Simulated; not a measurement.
# InF₃ (R-3c, No. 167; structure not from a measured cell): properties by level of theory

```
level (code)         lattice constant a (Å)  c axis length (Å)
-------------------  ----------------------  -----------------
PBE                          5.589             14.567
PBEsol                       5.407             14.478
PBE-D3(BJ)                   5.340             14.720
r²SCAN                       5.304             14.594
r²SCAN-D4                    5.209             14.668
```

Caveats: the relaxation could not lower the start's symmetry, so the cell can be a saddle point above a distorted one (PBE, PBEsol, PBE-D3(BJ), r²SCAN, r²SCAN-D4). The program's density-functional and Hartree–Fock values are scalar-relativistic unless marked +SOC, with PAW data made under PBE.

Static lattice: no zero-point or thermal effects.

The program is an electronic-structure code.
